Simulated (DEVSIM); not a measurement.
**abrupt In0.49Ga0.51P p-n junction**

Device: abrupt In0.49Ga0.51P p-n junction, at 300 K.

```
layer (left to right)       material  thickness (μm)  Nd (cm⁻³)  Na (cm⁻³)  τn (s)  τp (s)
---------------------  -------------  --------------  ---------  ---------  ------  ------
1                      In0.49Ga0.51P            46.0          -     5.5e16    3e-9    3e-9
2                      In0.49Ga0.51P             110     9.1e16          -    3e-9    3e-9
```

Left contact: ohmic. Right contact: ohmic. Voltage is applied to the left contact. Recombination: SRH at mid-gap, radiative, Auger. Mobility is constant in doping.

Constants are typed, rounded textbook-type inputs, not results; the design itself was drawn at random and stands for no fabricated device. Values at 300 K.

```
parameter      In0.49Ga0.51P
-------------  -------------
gap (eV)                1.89
affinity (eV)              4
permittivity            11.8
Nc (cm⁻³)               9e17
Nv (cm⁻³)             1.3e19
μn (cm²/Vs)             1500
μp (cm²/Vs)               80
B (cm³/s)              1e-10
Cn (cm⁶/s)             3e-30
Cp (cm⁶/s)             3e-30
```

Simulated with DEVSIM: 1D drift-diffusion, Boltzmann statistics, complete ionisation; no tunnelling, impact ionisation, image-force lowering or self-heating.

```json
{
  "potential_step_across_the_device_at_zero_bias": "1.689 V",
  "largest_field_in_the_device_at_zero_bias": "130000 V/cm",
  "Dark forward voltage at 1 A/cm²": "1.498 V",
  "Dark forward voltage at 100 A/cm²": "2.232 V"
}
```

Dark forward current:

(V (V), J (A/cm²)): (0.05, 1.6e-14); (0.15, 1.6e-13); (0.30, 3.1e-12); (0.40, 2.2e-11); (0.55, 4.3e-10); (0.65, 3.2e-9); (0.80, 6.2e-8); (0.90, 4.6e-7); (1.00, 3.5e-6); (1.15, 7.4e-5); (1.25, 0.00065); (1.40, 0.040); (1.50, 1.1); (1.60, 8.1); (1.75, 27); (1.85, 41); (2.00, 63); (2.10, 79); (2.25, 100); (2.35, 120)

Dark reverse current:

| V (V) | J (A/cm²) |
|---|---|
| -0.10 | -1.4e-14 |
| -0.25 | -2.8e-14 |
| -0.50 | -4.9e-14 |
| -0.75 | -6.9e-14 |
| -1.00 | -8.8e-14 |
| -1.50 | -1.2e-13 |
| -2.00 | -1.5e-13 |
| -2.50 | -1.9e-13 |
| -3.25 | -2.3e-13 |
| -4.00 | -2.7e-13 |
| -5.00 | -3.1e-13 |
